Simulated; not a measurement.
Zr on the N site in rock-salt ZrN. Calculation: PBE, PAW (plane waves to 420 eV).

Input file:

Input:
```yaml
crystal:
  lattice:
    - [9.18938578, 0.0, 0.0]
    - [0.0, 9.18938578, 0.0]
    - [0.0, 0.0, 9.18938578]
  atoms:
    - { symbol: Zr, position: [0.0, 0.0, 0.0] }
    - { symbol: Zr, position: [0.0, 0.25, 0.25] }
    - { symbol: Zr, position: [0.25, 0.0, 0.25] }
    - { symbol: Zr, position: [0.25, 0.25, 0.0] }
    - { symbol: Zr, position: [0.0, 0.0, 0.25] }
    - { symbol: N, position: [0.0, 0.25, 0.0] }
    - { symbol: N, position: [0.25, 0.0, 0.0] }
    - { symbol: N, position: [0.25, 0.25, 0.25] }
    - { symbol: Zr, position: [0.0, 0.0, 0.5] }
    - { symbol: Zr, position: [0.0, 0.25, 0.75] }
    - { symbol: Zr, position: [0.25, 0.0, 0.75] }
    - { symbol: Zr, position: [0.25, 0.25, 0.5] }
    - { symbol: N, position: [0.0, 0.0, 0.75] }
    - { symbol: N, position: [0.0, 0.25, 0.5] }
    - { symbol: N, position: [0.25, 0.0, 0.5] }
    - { symbol: N, position: [0.25, 0.25, 0.75] }
    - { symbol: Zr, position: [0.0, 0.5, 0.0] }
    - { symbol: Zr, position: [0.0, 0.75, 0.25] }
    - { symbol: Zr, position: [0.25, 0.5, 0.25] }
    - { symbol: Zr, position: [0.25, 0.75, 0.0] }
    - { symbol: N, position: [0.0, 0.5, 0.25] }
    - { symbol: N, position: [0.0, 0.75, 0.0] }
    - { symbol: N, position: [0.25, 0.5, 0.0] }
    - { symbol: N, position: [0.25, 0.75, 0.25] }
    - { symbol: Zr, position: [0.0, 0.5, 0.5] }
    - { symbol: Zr, position: [0.0, 0.75, 0.75] }
    - { symbol: Zr, position: [0.25, 0.5, 0.75] }
    - { symbol: Zr, position: [0.25, 0.75, 0.5] }
    - { symbol: N, position: [0.0, 0.5, 0.75] }
    - { symbol: N, position: [0.0, 0.75, 0.5] }
    - { symbol: N, position: [0.25, 0.5, 0.5] }
    - { symbol: N, position: [0.25, 0.75, 0.75] }
    - { symbol: Zr, position: [0.5, 0.0, 0.0] }
    - { symbol: Zr, position: [0.5, 0.25, 0.25] }
    - { symbol: Zr, position: [0.75, 0.0, 0.25] }
    - { symbol: Zr, position: [0.75, 0.25, 0.0] }
    - { symbol: N, position: [0.5, 0.0, 0.25] }
    - { symbol: N, position: [0.5, 0.25, 0.0] }
    - { symbol: N, position: [0.75, 0.0, 0.0] }
    - { symbol: N, position: [0.75, 0.25, 0.25] }
    - { symbol: Zr, position: [0.5, 0.0, 0.5] }
    - { symbol: Zr, position: [0.5, 0.25, 0.75] }
    - { symbol: Zr, position: [0.75, 0.0, 0.75] }
    - { symbol: Zr, position: [0.75, 0.25, 0.5] }
    - { symbol: N, position: [0.5, 0.0, 0.75] }
    - { symbol: N, position: [0.5, 0.25, 0.5] }
    - { symbol: N, position: [0.75, 0.0, 0.5] }
    - { symbol: N, position: [0.75, 0.25, 0.75] }
    - { symbol: Zr, position: [0.5, 0.5, 0.0] }
    - { symbol: Zr, position: [0.5, 0.75, 0.25] }
    - { symbol: Zr, position: [0.75, 0.5, 0.25] }
    - { symbol: Zr, position: [0.75, 0.75, 0.0] }
    - { symbol: N, position: [0.5, 0.5, 0.25] }
    - { symbol: N, position: [0.5, 0.75, 0.0] }
    - { symbol: N, position: [0.75, 0.5, 0.0] }
    - { symbol: N, position: [0.75, 0.75, 0.25] }
    - { symbol: Zr, position: [0.5, 0.5, 0.5] }
    - { symbol: Zr, position: [0.5, 0.75, 0.75] }
    - { symbol: Zr, position: [0.75, 0.5, 0.75] }
    - { symbol: Zr, position: [0.75, 0.75, 0.5] }
    - { symbol: N, position: [0.5, 0.5, 0.75] }
    - { symbol: N, position: [0.5, 0.75, 0.5] }
    - { symbol: N, position: [0.75, 0.5, 0.5] }
    - { symbol: N, position: [0.75, 0.75, 0.75] }
  host:
    repeats: [2, 2, 2]
    atoms:
      - { symbol: Zr, position: [0.0, 0.0, 0.0] }
      - { symbol: Zr, position: [0.0, 0.5, 0.5] }
      - { symbol: Zr, position: [0.5, 0.0, 0.5] }
      - { symbol: Zr, position: [0.5, 0.5, 0.0] }
      - { symbol: N, position: [0.0, 0.0, 0.5] }
      - { symbol: N, position: [0.0, 0.5, 0.0] }
      - { symbol: N, position: [0.5, 0.0, 0.0] }
      - { symbol: N, position: [0.5, 0.5, 0.5] }
basis:
  ecutwfc: 420
  ecutrho_ratio: 4
  xc_grid: 2
kpoints:
  mp_grid: { grid: [4, 4, 4], shift: [0.5, 0.5, 0.5] }
hamiltonian:
  xc: pbe
  dispersion: none
  pseudopotentials: { kind: paw }
scf:
  n_extra_bands: 65
  occupations: { method: fermi_dirac, width: 0.05 }
relax:
  f_tol: 0.02
  max_steps: 90
checkpoint:
  write: qp0m0.run
  write_every: 1000
output:
  forces: true
```

Output (later SCF tables left out, long numbers rounded):

```
Relaxation: its limit of steps is 90 (relax.max_steps)
WARN dft: RAYON_NUM_THREADS=4 ignored (pool sized by the plan → 4); use --threads N
Pseudopotentials: kind: paw
Pseudopotential: Zr, paw, valence charge 12
Pseudopotential: N, paw, valence charge 5
Functional definition: PBE
Crystal: 64 atoms, lattice volume = 775.996 Å³
Basis set: ecut = 420 eV, 15203 PW (Γ), exchange–correlation on 128×128×128 points (8 copies of the dense FFT grid, shifted against one another)
Bands: 341, of which v1, the nominal top of the filled ones, is band 276 counted from 1 (275 counted from 0)
Symmetry: 48 space group operations
Space group: Pm-3m (ITA 221), of the structure as read, at distance tolerance 9.2e-5 Å
k-points: 4 of 64
Initial density: superposition of atomic densities (neutral atoms: chi_scale 0, normalization atom), corrected by the library's trained network
Initial wavefunctions: pseudopotential atomic-orbital guess
Eigensolver: davidson
Functional: x = pbe(κ = 0.804, μ = 0.219515), c = pbe(β = 0.066725)
SCF iter   1: F=—  HF=-150065.419373 eV  |F-HF|=—  |Δ(HF+E_count)|=         —  Δρ=9.48e-3  dr2=7.07e0  ethr=1.77e-3  ⟨swp⟩=5.2  Hψ=5047  notcnv=0  defer=70
all-band conjugate gradients solve this SCF's bands
preconditioner: auto → Kerker (q_TF=auto, 2.577 Å⁻¹)
SCF iter   2: F=—  HF=-150065.123072 eV  |F-HF|=—  |Δ(HF+E_count)|=   2.96e-1  Δρ=5.76e-3  dr2=3.09e0  ethr=1.28e-3  ⟨swp⟩=1.0  Hψ=1572  notcnv=0  defer=106
SCF iter   3: F=—  HF=-150064.905050 eV  |F-HF|=—  |Δ(HF+E_count)|=   2.18e-1  Δρ=1.30e-3  dr2=2.93e-2  ethr=5.62e-4  ⟨swp⟩=2.0  Hψ=1360  notcnv=0  defer=117
SCF iter   4: F=—  HF=-150064.899961 eV  |F-HF|=—  |Δ(HF+E_count)|=   5.09e-3  Δρ=3.80e-4  dr2=7.48e-3  ethr=5.32e-6  ⟨swp⟩=2.0  Hψ=1826  notcnv=0  defer=159
SCF iter   5: F=—  HF=-150064.894625 eV  |F-HF|=—  |Δ(HF+E_count)|=   5.34e-3  Δρ=1.45e-4  dr2=3.96e-4  ethr=1.36e-6  ⟨swp⟩=2.0  Hψ=1302  notcnv=0  defer=159
SCF iter   6: F=—  HF=-150064.894558 eV  |F-HF|=—  |Δ(HF+E_count)|=   6.75e-5  Δρ=3.94e-5  dr2=1.91e-5  ethr=7.19e-8  ⟨swp⟩=2.0  Hψ=1762  notcnv=0  defer=159
SCF iter   7: F=-150064.894555 eV  HF=-150064.894556 eV  |F-HF|=6.98e-7  |Δ(HF+E_count)|=   2.11e-6  Δρ=9.33e-6  dr2=1.10e-6  ethr=1.81e-9  ⟨swp⟩=4.0  Hψ=3706  notcnv=0
SCF 1 converged in 7 iterations: F = -150064.894555 eV  dr2 = 1.10e-6
relax step   1: F+E_penalty+E_count = -150064.89455493 eV  Δ(F+E_penalty+E_count) = +0.000e0 eV  Δτ_max = 0.0000 Å  (7 SCF iters, dr2 threshold 1.00e-5 eV, accepted)
relax step   2: F+E_penalty+E_count = -150067.67802852 eV  Δ(F+E_penalty+E_count) = -2.783e0 eV  Δτ_max = 0.1929 Å  (7 SCF iters, dr2 threshold 1.00e-4 eV, accepted)
relax step   3: F+E_penalty+E_count = -150067.76578769 eV  Δ(F+E_penalty+E_count) = -8.776e-2 eV  Δτ_max = 0.0263 Å  (6 SCF iters, dr2 threshold 4.89e-6 eV, accepted)
relax step   4: F+E_penalty+E_count = -150067.77744052 eV  Δ(F+E_penalty+E_count) = -1.165e-2 eV  Δτ_max = 0.0151 Å  (6 SCF iters, dr2 threshold 4.16e-7 eV, accepted)
relax step   5: F+E_penalty+E_count = -150067.77791294 eV  Δ(F+E_penalty+E_count) = -4.724e-4 eV  Δτ_max = 0.0036 Å  (7 SCF iters, accepted)
the relaxation is at rest under the 48 symmetry operations that the run kept from its start: a minimum is not shown …
SCF converged after 7 iterations
Free energy (F): -150067.777913 eV
Harris-Foulkes:  -150067.777913 eV  (|F-HF|=1.51e-9)
Internal energy: -150067.602169 eV  (E = F + TS)
E sigma→0 (E₀):  -150067.690041 eV
Entropy (-TS):   -0.175744 eV (-2.746 meV/atom)
Fermi energy:    17.893282 eV
--- Per-component energies (eV) ---
  E_band       = -790.252052
  E_kinetic    = 15208.694448
  E_local      = -20285.959165  (includes V_loc(G=0)·N_el)
  E_nonlocal   = 3992.945971
  E_hartree    = 6151.262865
  E_xc         = -7288.670457
  E_vxc        = -8793.067417  (∫ρ·V_xc dr)
  E_paw        = -101407.590679  (= ΣΔE_a)
  E_vpaw       = -3215.394233  (= ΣTr[D̂ρ^β])
  E_aug_tail   = 0.003726  (compensation charges beyond the density's cutoff)
  E_ewald      = -46438.288879
  E_smearing   = -0.175744  (= −TS)
  E_closure    = 0.000000  (closes the sum)
  Σ components = -150067.777913   (vs F -150067.777913, Δ=0.00e0)
  [band-id]    e_kinetic+e_local+e_nonlocal+2·e_hartree+e_vxc+e_vpaw+e_augmentation_tail = -790.250939   (vs E_band -790.252052, Δ=1.11e-3)
--- Band table ---
  band table: none
--- Relaxed structure (5 steps of the walk, 5 accepted, 0 SCFs on fresh bases) ---
  F+E_penalty+E_count = -150067.77791294 eV 
  atoms:
    - { symbol: Zr, position: [1.11716e-19, 2.23801e-19, -0.021910] }
    - { symbol: Zr, position: [1.11716e-19, 0.271910, 0.25] }
    - { symbol: Zr, position: [0.271910, 2.23801e-19, 0.25] }
    - { symbol: Zr, position: [0.247715, 0.247715, 0.002285] }
    - { symbol: Zr, position: [1.11716e-19, 2.23801e-19, 0.25] }
    - { symbol: N, position: [1.11716e-19, 0.255245, -0.005245] }
    - { symbol: N, position: [0.255245, 2.23801e-19, -0.005245] }
    - { symbol: N, position: [0.255245, 0.255245, 0.25] }
    - { symbol: Zr, position: [1.11716e-19, 2.23801e-19, 0.521910] }
    - { symbol: Zr, position: [1.11716e-19, 0.254829, 0.75] }
    - { symbol: Zr, position: [0.254829, 2.23801e-19, 0.75] }
    - { symbol: Zr, position: [0.247715, 0.247715, 0.497715] }
    - { symbol: N, position: [1.11716e-19, 2.23801e-19, 0.75] }
    - { symbol: N, position: [1.11716e-19, 0.255245, 0.505245] }
    - { symbol: N, position: [0.255245, 2.23801e-19, 0.505245] }
    - { symbol: N, position: [0.250326, 0.250326, 0.75] }
    - { symbol: Zr, position: [1.11716e-19, 0.5, -0.004829] }
    - { symbol: Zr, position: [1.11716e-19, 0.728090, 0.25] }
    - { symbol: Zr, position: [0.254829, 0.5, 0.25] }
    - { symbol: Zr, position: [0.247715, 0.752285, 0.002285] }
    - { symbol: N, position: [1.11716e-19, 0.5, 0.25] }
    - { symbol: N, position: [1.11716e-19, 0.744755, -0.005245] }
    - { symbol: N, position: [0.250326, 0.5, -0.000326] }
    - { symbol: N, position: [0.255245, 0.744755, 0.25] }
    - { symbol: Zr, position: [1.11716e-19, 0.5, 0.504829] }
    - { symbol: Zr, position: [1.11716e-19, 0.745171, 0.75] }
    - { symbol: Zr, position: [0.252897, 0.5, 0.75] }
    - { symbol: Zr, position: [0.247715, 0.752285, 0.497715] }
    - { symbol: N, position: [1.11716e-19, 0.5, 0.75] }
    - { symbol: N, position: [1.11716e-19, 0.744755, 0.505245] }
    - { symbol: N, position: [0.250326, 0.5, 0.500326] }
    - { symbol: N, position: [0.250326, 0.749674, 0.75] }
    - { symbol: Zr, position: [0.5, 2.23801e-19, -0.004829] }
    - { symbol: Zr, position: [0.5, 0.254829, 0.25] }
    - { symbol: Zr, position: [0.728090, 2.23801e-19, 0.25] }
    - { symbol: Zr, position: [0.752285, 0.247715, 0.002285] }
    - { symbol: N, position: [0.5, 2.23801e-19, 0.25] }
    - { symbol: N, position: [0.5, 0.250326, -0.000326] }
    - { symbol: N, position: [0.744755, 2.23801e-19, -0.005245] }
    - { symbol: N, position: [0.744755, 0.255245, 0.25] }
    - { symbol: Zr, position: [0.5, 2.23801e-19, 0.504829] }
    - { symbol: Zr, position: [0.5, 0.252897, 0.75] }
    - { symbol: Zr, position: [0.745171, 2.23801e-19, 0.75] }
    - { symbol: Zr, position: [0.752285, 0.247715, 0.497715] }
    - { symbol: N, position: [0.5, 2.23801e-19, 0.75] }
    - { symbol: N, position: [0.5, 0.250326, 0.500326] }
    - { symbol: N, position: [0.744755, 2.23801e-19, 0.505245] }
    - { symbol: N, position: [0.749674, 0.250326, 0.75] }
    - { symbol: Zr, position: [0.5, 0.5, -0.002897] }
    - { symbol: Zr, position: [0.5, 0.745171, 0.25] }
    - { symbol: Zr, position: [0.745171, 0.5, 0.25] }
    - { symbol: Zr, position: [0.752285, 0.752285, 0.002285] }
    - { symbol: N, position: [0.5, 0.5, 0.25] }
    - { symbol: N, position: [0.5, 0.749674, -0.000326] }
    - { symbol: N, position: [0.749674, 0.5, -0.000326] }
    - { symbol: N, position: [0.744755, 0.744755, 0.25] }
    - { symbol: Zr, position: [0.5, 0.5, 0.502897] }
    - { symbol: Zr, position: [0.5, 0.747103, 0.75] }
    - { symbol: Zr, position: [0.747103, 0.5, 0.75] }
    - { symbol: Zr, position: [0.752285, 0.752285, 0.497715] }
    - { symbol: N, position: [0.5, 0.5, 0.75] }
    - { symbol: N, position: [0.5, 0.749674, 0.500326] }
    - { symbol: N, position: [0.749674, 0.5, 0.500326] }
    - { symbol: N, position: [0.749674, 0.749674, 0.75] }
```
